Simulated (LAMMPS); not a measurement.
Impacts of Si atoms on a fresh (111) slab of Si (diamond structure) at 300 K, 7° from the normal (azimuth 22°), up to 40 at each energy; slab depth and time followed grow with the energy.

Level of theory: classical MD, pair style tersoff/zbl, file SiC.tersoff.zbl; code LAMMPS.

```json
[
 {"energy (eV)": "100", "mean depth of stopped ions": "2.6 ± 0.4 Å", "reflected": "1 of 40", "sputter yield": "0 atoms/ion", "vacant sites below 4 Å": "0.47 ± 0.09"},
 {"energy (eV)": "300", "mean depth of stopped ions": "9.7 ± 0.6 Å", "reflected": "0 of 40", "sputter yield": "0.15 ± 0.06 atoms/ion", "vacant sites below 4 Å": "3.7 ± 0.3"},
 {"energy (eV)": "750", "mean depth of stopped ions": "25 ± 2 Å", "reflected": "0 of 40", "sputter yield": "0.25 ± 0.09 atoms/ion", "vacant sites below 4 Å": "15.6 ± 0.5"}
]
```

Caution: no electronic stopping, which lengthens ranges.

Caution: depths under zero lie above the old surface, the extra atoms can include the ion, and sites are counted after a short relaxation.

Caution (1 of the 3 rows): some ions came near the held bottom, so the tail is cut.

Errors shown are sampling errors alone.
